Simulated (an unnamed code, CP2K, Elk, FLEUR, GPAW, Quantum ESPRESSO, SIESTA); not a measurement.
## Code comparison for LiF (Fm-3m, 2 atoms in the cell)

Self-consistent single point, at a second geometry (lattice scaled by 0.98). First geometry:

```xyz
2
Lattice="0.0000 2.0180 2.0180 2.0180 0.0000 2.0180 2.0180 2.0180 0.0000" Properties=species:S:1:pos:R:3 pbc="T T T"
Li     0.0000     0.0000     0.0000
F      2.0180     2.0180     2.0180
```

Shared settings, as the unnamed code writes them: kpoints.mp_grid.grid = 9 9 9; scf.occupations.method = fixed. Potentials and cutoffs stand in the table.

| code | model | ΔF from the first geometry (meV/atom) | gap on the mesh (eV) | cutoff |
|---|---|---|---|---|
| FLEUR | PBE, all-electron FLAPW (FLEUR), scalar-relativistic valence | 14.0 | 9.928 | Kmax 4.5 1/bohr |
| GPAW | PBE, GPAW PAW datasets PBE (gpaw-data 1.0.1) | 18.6 | 9.576 | 950 eV |
| SIESTA | GGA PBE, numerical atomic orbitals TZP, PseudoDojo PBE standard norm-conserving potentials (rewritten from UPF to PSML) | 3.4 | 9.554 | grid 400 Ry |
| Elk | PBE, all-electron FP-LAPW, Elk's shipped species files, default APW+lo basis | 21.3 | 9.556 | rgkmax 7 |
| unnamed code | PBE, default PAW files | 12 | 9.597 | 420 eV |
| Quantum ESPRESSO | PBE, SSSP 1.1.2 efficiency (PBE) pseudopotentials | 12.0 | 9.567 | 40 Ry |
| CP2K | PBE, GPW, DZVP-MOLOPT-SR-GTH basis, GTH-PBE potentials (GTH_POTENTIALS) | 11.7 | 9.561 | grid 550 Ry |

Gaps are read on the mesh.

The spread over the programs that give each value: ΔF from the first geometry within 17.9 meV/atom; gap on the mesh within 0.374 eV. The spread in ΔF is as large as ΔF itself. All programs use PBE on the same two cells, so it reflects basis sets, potentials and grids, not the physics of LiF, and no single ΔF here should be taken as the converged PBE value.

SIESTA and CP2K use small atom-centred bases, whose incompleteness enters pressures, forces and empty levels differently from a plane-wave cutoff. FLEUR and Elk treat all electrons, but the usual bases taken here (sphere radii, linearisation, local orbitals, empty states) were not tested for convergence, so the values are no reference for the others. In the pressure, SIESTA (by 2.15) and CP2K (by 1.76) lie more than 1 GPa from the median of the plane-wave programs. In the gap, FLEUR (by 0.352) lies more than 0.12 eV from the median of the plane-wave programs.

The starting cell comes from a database of computed structures (which also holds hypothetical and non-ambient phases and stackings), without a prior relaxation at this level. Its lattice was rescaled by a random factor within 2.5 % of one. For this run, on top of that: lattice scaled by 0.98.

Left out of this page: ABINIT (with a known weakness of the program).

Keys are those of the unnamed code.
